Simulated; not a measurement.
Consider a 16-atom cell of (Mo,Ti) started in the body-centred cubic structure, site fractions Mo 0.500, Ti 0.500, short-range order 0.00 in the first shell of the mixed sites (0 is random, a negative value favours unlike neighbours), space group P1 at the end. Its start:

```yaml
crystal:
  lattice:
    - [1.60477, -4.79299, -4.79998]
    - [4.78944, 1.61524, 4.77411]
    - [-4.79294, -4.74827, 1.56241]
  atoms:
    - { symbol: Mo, position: [0.87852, 0.24613, 0.87139] }
    - { symbol: Ti, position: [0.94243, 0.14021, 0.45404] }
    - { symbol: Mo, position: [0.43959, 0.12599, 0.93722] }
    - { symbol: Ti, position: [0.49864, 0.00832, 0.51436] }
    - { symbol: Mo, position: [0.74863, 0.50089, 0.74159] }
    - { symbol: Ti, position: [0.81720, 0.36217, 0.29010] }
    - { symbol: Mo, position: [0.30757, 0.36925, 0.81062] }
    - { symbol: Ti, position: [0.37253, 0.24786, 0.36620] }
    - { symbol: Ti, position: [0.61488, 0.75026, 0.65047] }
    - { symbol: Ti, position: [0.67862, 0.61700, 0.16186] }
    - { symbol: Ti, position: [0.01285, 0.00307, 0.99866] }
    - { symbol: Mo, position: [0.18422, 0.62627, 0.68890] }
    - { symbol: Mo, position: [0.25426, 0.50383, 0.25713] }
    - { symbol: Mo, position: [0.56462, 0.88062, 0.07233] }
    - { symbol: Ti, position: [0.06160, 0.86479, 0.55579] }
    - { symbol: Mo, position: [0.12383, 0.75333, 0.12933] }
```

All values below come from PBE (plane waves to 420 eV, PAW). Spin–orbit coupling is left out; the runs are not spin-polarised. Its k-point mesh 5×6×5, Fermi–Dirac width 0.05 eV.

Question: Predict the alloy's volume and bond lengths after relaxation. Bonds here include both the eight nearest and the six second neighbours of each atom in the body-centred cubic structure, so their averages lie above the nearest-neighbour distance.

Answer: 
```
Item                                                                                                                                                                                                   Result
---------------------------  --------------------------------------------------------------------------------------------------------------------------------------------------------------------------------
volume per atom                                                                                                                                                                                      16.11 Å³
Mo–Ti bonds                                                                                                                                                      2.943 Å on average, from 2.566 to 3.367 (58)
Mo–Mo bonds                                                                                                                                                      2.924 Å on average, from 2.656 to 3.275 (27)
Ti–Ti bonds                                                                                                                                                      2.952 Å on average, from 2.718 to 3.286 (27)
check of the structure type  not passed: over a tenth of the atoms count other neighbours than the ideal type within 1.2 times their shortest bond (scaled by covalent radii), so no mixing enthalpy is given
```
